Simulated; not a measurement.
The parent structure is NaI in the rock salt structure (space group Fm-3m, No. 225; a = 6.528 Å). Axes: x, y, z lie along the cube axes.

Level of theory: PBE, PAW, 420 eV (scalar-relativistic without spin-orbit coupling).

Now apply this change: an isotropic linear strain of +1.00 %; the atoms relax in the strained cell.

Q: Predict the stress tensor and what it implies for the stiffness.

A: Stress of the strained cell less that of the base (GPa, compression positive):
```
  -0.42    0.00    0.00
   0.00   -0.42    0.00
   0.00    0.00   -0.42
```

Then B = −ΔP/(ΔV/V₀) with ΔV/V₀ = 0.0303 gives secant stiffness values (nonlinear terms included at this strain): B ≈ 14 GPa.

No phonon test of stability was made.
